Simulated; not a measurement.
```xyz
40
Lattice="25.0000 0.0000 0.0000 0.0000 22.5000 0.0000 0.0000 0.0000 3.9752" Properties=species:S:1:pos:R:3 pbc="T T T"
Si     6.7168    10.5960     3.9752
Si     6.7168    11.9040     1.9876
Si     8.6462     7.8930     1.9876
Si     8.6319     9.2140     0.0000
Si     8.6319    13.2860     1.9876
Si     8.6462    14.6070     0.0000
Si    10.5673     6.5295     1.9876
Si    10.5647    10.5829     0.0000
Si    10.5647    11.9171     1.9876
Si    10.5673    15.9705     0.0000
Si    12.5000     7.8810     1.9876
Si    12.5000     9.2162     0.0000
Si    12.5000    13.2838     1.9876
Si    12.5000    14.6190     0.0000
Si    14.4327     6.5295     1.9876
Si    14.4353    10.5829     0.0000
Si    14.4353    11.9171     1.9876
Si    14.4327    15.9705     0.0000
Si    16.3538     7.8930     1.9876
Si    16.3681     9.2140     3.9752
Si    16.3681    13.2860     1.9876
Si    16.3538    14.6070     3.9752
Si    18.2832    10.5960     0.0000
Si    18.2832    11.9040     1.9876
H      5.5014     9.7088     3.9752
H      5.5014    12.7912     1.9876
H      7.4105     7.0343     1.9876
H      7.4105    15.4657     0.0000
H     10.5768     5.6117     3.1528
H     10.5768     5.6117     0.8224
H     10.5768    16.8883     2.8099
H     10.5768    16.8883     1.1652
H     14.4232     5.6117     0.8224
H     14.4232     5.6117     3.1528
H     14.4232    16.8883     2.8099
H     14.4232    16.8883     1.1652
H     17.5895     7.0343     1.9876
H     17.5895    15.4657     0.0000
H     19.4986     9.7088     3.9752
H     19.4986    12.7912     1.9876
```

These are PBE (plane waves to 420 eV, PAW) values and carry that method's errors. Mesh 1×1×8. No spin polarisation. One-dimensional cell, images about 11 Å apart. An idealised model, cut from the bulk lattice. It keeps the symmetry and period of its start, so it need not be a minimum against all distortions.

**Question.** Tabulate the two highest filled and two lowest empty levels along the axis, from the valence top.

**Answer.** 
```tsv
k (2π/c)	v2 (eV)	v1 (eV)	c1 (eV)	c2 (eV)
0.000	-0.14	0.00	1.43	1.84
0.042	-0.23	-0.10	1.55	1.96
0.083	-0.35	-0.19	1.88	2.24
0.125	-0.39	-0.19	2.34	2.43
0.167	-0.43	-0.26	2.56	2.83
0.208	-0.46	-0.39	2.69	2.79
0.250	-0.57	-0.50	2.60	2.66
0.292	-0.70	-0.55	2.46	2.53
0.333	-0.76	-0.62	2.35	2.41
0.375	-0.84	-0.70	2.29	2.31
0.417	-0.93	-0.80	2.22	2.28
0.458	-1.02	-0.91	2.17	2.19
0.500	-1.02	-1.02	2.15	2.15
```
